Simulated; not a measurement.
The parent structure is Ca in the fcc (Cu type) structure (space group Fm-3m, No. 225; a = 5.527 Å; relaxed with 0.1 eV smearing). Axes: x, y, z lie along the cube axes.

The values are results of PBE, scalar-relativistic without spin-orbit coupling, not measurements.

It is then changed as follows: tensile biaxial strain of 2.08 % in the plane normal to [111], as in epitaxy on a mismatched substrate; the out-of-plane cell vector and the atoms relax.

Problem. What happens to the ratio −ε⊥/ε∥?

Solution. The ratio −ε⊥/ε∥ is 0.38.

No phonon test of stability was made.
